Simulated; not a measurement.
Wall time of one geometry of naphthalene (C₁₀H₈) on 72 threads on Grace (Neoverse V2), one socket. Gaussian bases, the program's default integral fits (for RI-MP2, def2-universal-jkfit and cc-pVTZ-RIFIT instead), an otherwise idle machine; small jobs can leave threads idle. Runs that failed, didn't converge or took under half a second are not listed.

| level/basis | basis functions | asked for | time |
|---|---|---|---|
| RI-MP2/cc-pVTZ | 412 | energy | 0.54 s |
| PBE/def2-TZVPD | 442 | energy and forces | 0.87 s |
| r2SCAN/def2-TZVPD | 442 | energy and forces | 1.4 s |
| PBE0/def2-TZVPD | 442 | energy and forces | 1.5 s |
| RPA@PBE/cc-pVTZ | 412 | energy | 1.5 s |
| wB97M-V/def2-TZVPD | 442 | energy and forces | 2.9 s |
| CCSD(T)/cc-pVDZ | 180 | energy | 5.4 s |
| CCSD(T)/cc-pVTZ | 412 | energy | 2.5 min |
